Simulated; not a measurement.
The parent structure is SrHfO3 in the cubic perovskite structure (space group Pm-3m, No. 221; a = 4.1063 Å).

Modification: a hydrostatic pressure of 7.5 GPa.

Levels (PAW, earlier PAW set): PBEsol (420 eV, no SOC); HSE06 (420 eV, no spin-orbit coupling); PBEsol+SOC (600 eV, spin-orbit coupling included).

At the geometry relaxed with PBEsol, these levels gave the following band gaps, in shuffled order: (a) 3.69 eV, (b) 5.46 eV, (c) 3.79 eV.

Match each gap to its level.

(a) PBEsol+SOC; (b) HSE06; (c) PBEsol.

Single points use the geometry relaxed with PBEsol. HSE06 was sampled on its mesh, a few special points and the semilocal edge points, so its gap is an upper bound. Differences between runs with and without spin-orbit coupling are approximate. With Hf present, leaving out spin-orbit coupling can change the band edges. Load acts through the strain it causes; cell and atoms are relaxed under it. Stability against distortions was not tested. No other phases were tried under pressure. Many cubic perovskites are stable only at high temperature; tilts and polar distortions were not tested.
